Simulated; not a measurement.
A periodic model of amorphous Nb$_{40}$O$_{100}$:

```
CELL_PARAMETERS angstrom
     12.91721    -0.12311    -0.10382
     -0.12311    12.42975     0.10137
     -0.10382     0.10137    12.80113
ATOMIC_POSITIONS crystal
  Nb 0.73206 0.81621 0.76431
  Nb 0.60955 0.29133 0.96672
  Nb 0.52470 0.57450 0.06323
  Nb 0.17073 0.20989 0.54836
  Nb 0.24790 0.95414 0.06228
  Nb 0.99608 0.90214 0.94438
  Nb 0.60693 0.21045 0.60245
  Nb 0.78825 0.11716 0.81003
  Nb 0.01425 0.20797 0.90647
  Nb 0.44086 0.09155 0.00874
  Nb 0.37197 0.38460 0.96570
  Nb 0.75632 0.68386 0.02171
  Nb 0.91159 0.41568 0.78703
  Nb 0.89464 0.22666 0.55125
  Nb 0.86577 0.74120 0.44671
  Nb 0.11730 0.48832 0.90688
  Nb 0.46472 0.82218 0.90481
  Nb 0.29631 0.80756 0.67099
  Nb 0.13891 0.69348 0.10641
  Nb 0.36989 0.31308 0.67533
  Nb 0.10649 0.19451 0.18569
  Nb 0.65473 0.51962 0.76309
  Nb 0.58966 0.80512 0.51651
  Nb 0.00941 0.83399 0.65615
  Nb 0.38852 0.31042 0.24244
  Nb 0.95570 0.48568 0.14221
  Nb 0.25418 0.08282 0.79135
  Nb 0.66840 0.16143 0.19244
  Nb 0.35354 0.61211 0.30286
  Nb 0.47690 0.05883 0.38112
  Nb 0.45452 0.60773 0.58342
  Nb 0.69187 0.40530 0.24633
  Nb 0.83832 0.93779 0.16510
  Nb 0.22623 0.50783 0.65949
  Nb 0.16047 0.41776 0.32846
  Nb 0.25586 0.86343 0.40916
  Nb 0.00754 0.00731 0.39412
  Nb 0.78310 0.44728 0.51164
  Nb 0.08210 0.62303 0.44662
  Nb 0.67854 0.76123 0.25619
  O  0.41506 0.58379 0.43490
  O  0.33037 0.76100 0.32691
  O  0.88156 0.39020 0.64820
  O  0.91364 0.10974 0.46325
  O  0.98791 0.69313 0.36201
  O  0.70022 0.18333 0.91169
  O  0.04116 0.48563 0.38801
  O  0.72618 0.26737 0.54527
  O  0.32080 0.86746 0.97858
  O  0.15518 0.78361 0.68635
  O  0.21315 0.27816 0.25228
  O  0.36366 0.17277 0.75385
  O  0.18300 0.11205 0.66389
  O  0.59738 0.81799 0.85633
  O  0.71493 0.90844 0.25322
  O  0.57930 0.75554 0.35544
  O  0.87890 0.34902 0.45578
  O  0.80008 0.49081 0.82677
  O  0.54231 0.93404 0.45558
  O  0.18572 0.84055 0.14243
  O  0.98376 0.71813 0.55622
  O  0.03196 0.25036 0.59010
  O  0.36744 0.28609 0.09852
  O  0.13089 0.14855 0.85352
  O  0.35658 0.97469 0.36065
  O  0.49478 0.97974 0.93809
  O  0.88649 0.95593 0.02719
  O  0.21596 0.35259 0.67106
  O  0.64087 0.85411 0.65032
  O  0.18266 0.08322 0.14657
  O  0.01301 0.88217 0.80118
  O  0.65083 0.13414 0.71471
  O  0.45441 0.60027 0.19990
  O  0.21309 0.53539 0.79989
  O  0.38799 0.77215 0.78885
  O  0.62851 0.38722 0.85344
  O  0.52739 0.41521 0.02467
  O  0.70463 0.66355 0.75082
  O  0.02385 0.13403 0.28614
  O  0.87780 0.27402 0.85122
  O  0.52434 0.35203 0.24930
  O  0.58661 0.64366 0.53582
  O  0.99901 0.44780 0.01328
  O  0.52686 0.13436 0.50381
  O  0.37564 0.38118 0.81894
  O  0.32417 0.23073 0.55922
  O  0.11928 0.97303 0.97796
  O  0.91324 0.88557 0.42315
  O  0.69262 0.46588 0.63518
  O  0.22305 0.39146 0.96807
  O  0.17895 0.33892 0.44759
  O  0.05503 0.38673 0.21147
  O  0.56469 0.14783 0.07990
  O  0.78890 0.69007 0.32048
  O  0.28651 0.94340 0.75760
  O  0.85674 0.82032 0.68805
  O  0.00852 0.53558 0.81199
  O  0.75850 0.97205 0.81190
  O  0.11077 0.54660 0.58438
  O  0.44775 0.76716 0.58261
  O  0.80197 0.76618 0.90853
  O  0.84826 0.58182 0.06211
  O  0.05482 0.34760 0.84360
  O  0.70555 0.25116 0.30014
  O  0.40233 0.18677 0.32929
  O  0.84899 0.15354 0.67701
  O  0.18140 0.74093 0.46395
  O  0.47028 0.71348 0.00210
  O  0.63567 0.51365 0.16761
  O  0.20785 0.56828 0.36709
  O  0.15367 0.61506 0.98320
  O  0.29334 0.89986 0.54929
  O  0.63935 0.59617 0.96171
  O  0.78249 0.08483 0.15698
  O  0.02983 0.21648 0.05205
  O  0.12634 0.10968 0.45701
  O  0.37897 0.01989 0.12250
  O  0.32022 0.44175 0.28564
  O  0.30581 0.64771 0.63576
  O  0.69451 0.45258 0.38909
  O  0.03059 0.61431 0.17481
  O  0.51813 0.55722 0.71715
  O  0.68660 0.30208 0.10576
  O  0.62977 0.70906 0.12233
  O  0.24504 0.63301 0.17876
  O  0.84069 0.58036 0.49952
  O  0.36680 0.46376 0.60612
  O  0.02572 0.77863 0.01421
  O  0.30255 0.08544 0.94540
  O  0.13151 0.92862 0.36359
  O  0.38571 0.53017 0.00184
  O  0.95052 0.95379 0.25020
  O  0.51635 0.31628 0.64778
  O  0.73896 0.79314 0.49109
  O  0.80883 0.78844 0.12820
  O  0.47151 0.23802 0.93182
  O  0.83468 0.42823 0.21268
  O  0.57460 0.06962 0.27517
  O  0.92746 0.08373 0.87576
  O  0.02984 0.94582 0.57039
```

Methods: PBE, scalar-relativistic without spin-orbit coupling; r2SCAN, scalar-relativistic without spin-orbit coupling. Neutral PBE cell, which sets geometry, pressure and energy: sampling: a 2×2×2 Γ-centred mesh; Fermi-Dirac width 0.02 eV; no spin polarisation.

The cell was made by melting and quenching with the CHGNet potential and then relaxed with DFT. O atoms were pushed apart under 1.9 Å during the dynamics, to hinder bonds among them. The hot cell started wider than the set density and was brought back towards it in steps. It is the lowest in DFT energy of 4 quenches. It is a model cell: composition and starting density were chosen by hand, and all elements were melted together. No dispersion term was used. Its density started from a set value of 4.30 and ended at 4.30 g/cm³. The simulated quench (nominally 98 K/ps over its main leg) is rapid and tends to freeze in more defects than a deposited or slowly cooled glass has. A cell of this size samples the disorder only roughly. The volume was held where the preparation left it and the shape relaxed.

Question: Give the pressure, the energy against reference phases and the spacing of the highest filled and lowest empty levels.

Answer: 
```yaml
Pressure on a 2×2×2 Γ-centred mesh: 0.72 GPa
Largest force and stress component on that mesh (the relaxation ran on the zone centre alone): 0.03 eV/Å and 0.7 GPa
Energy relative to Nb2O5 (C2/m) (lowest mix at this level among the phases computed, not always the ambient ones): 0.088 eV/atom
Level gap on a 2×2×2 Γ-centred mesh (PBE): 2.62 eV
Level gap at the zone centre (PBE): 2.65 eV
Level gap at the zone centre (r2SCAN): 3.02 eV
Distance between the nearest levels spread over more than a fifth of the atoms or a third of the atoms of their main element (six at least) (PBE, zone centre): 2.71 eV
```

Question: At PBE and the zone centre, how localised are the states just below and above the Fermi level (participation number: the atoms over which a state spreads)?

Answer: The highest filled state is spread over 16.8 atoms' worth, largest on O47, with weights by element (charge in smoothed Voronoi cells) O 0.96, Nb 0.04. The lowest empty state is spread over 24.5 atoms' worth, largest on Nb37, with weights by element (charge in smoothed Voronoi cells) Nb 0.70, O 0.30.

At PBE the highest filled level is a band-tail state: it covers only part of the oxygen atoms, but isn't held on a few of them.

Cut-offs for bonds: Nb-Nb 3.12 Å, Nb-O 2.60 Å, O-O 1.58 Å. Two cations that share two anions don't count as bonded, nor two that share one unless they lie closer than Nb-Nb 3.04 Å.

Added carriers, by the program with PBE, scalar-relativistic without spin-orbit coupling on the zone centre alone. Charged cells keep the cell fixed and stand in a uniform background, with no image correction, at a width of 0.01 eV; where the count is odd the moment is locked at 1 μB, unless the neutral cell bore moments. Each starts from the undistorted neutral geometry alone. PBE's self-interaction favours spread-out carriers, so it can miss traps that a hybrid finds.

Question: What happens at PBE when the cell takes an extra electron and the atoms relax?

Answer: Relaxation lowers the charged cell by 0.04 eV. The largest moves are O50 0.04 Å, O132 0.04 Å, O71 0.04 Å, Nb18 0.03 Å. The level that holds the added charge spreads over 23.0 atoms' worth, most on Nb37 (weight 0.16): about as spread out as the lowest empty state of the neutral cell, so PBE shows no trapping from this start. No bond crosses its cut-off with a change of over 0.15 Å (metal-metal contacts aside). Made neutral again at that geometry, the cell lies +0.06 eV from the neutral start.

Question: What happens at PBE when the cell takes a hole and the atoms relax?

Answer: Relaxation lowers the charged cell by 0.25 eV. The largest moves are O92 0.58 Å, O47 0.36 Å, O121 0.34 Å, O45 0.26 Å. The level that was emptied spreads over 3.0 atoms' worth, most on O47 (weight 0.55): a localised (trapped) carrier, which neighbours of that atom can share. Bonds broken: Nb21-O92. Made neutral again at that geometry, the cell lies +0.85 eV from the neutral start.
